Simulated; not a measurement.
One structure in several materials: (110) film, 4 layers, bare

Calculation: PBE (plane waves to 420 eV, PAW).

Model cells with vacuum, each cut from its own PBE crystal and relaxed in the symmetry of the start; in-plane lattice held, smallest surface cell. Spin was allowed only where a name says so.

Spin-orbit coupling is left out.

| material | work function (eV) |
|---|---|
| K (bcc) | ? |
| Li (bcc) | 3.29 |
| Ba (bcc) | 2.40 |
| Na (bcc) | 2.88 |
| W (bcc), spin-polarised, net moment 0.0 μB | ? |

Problem. Some entries are withheld; supply them.

Solution. 
- K (bcc), work function (eV): 2.39
- W (bcc), spin-polarised, net moment 0.0 μB, work function (eV): 4.84
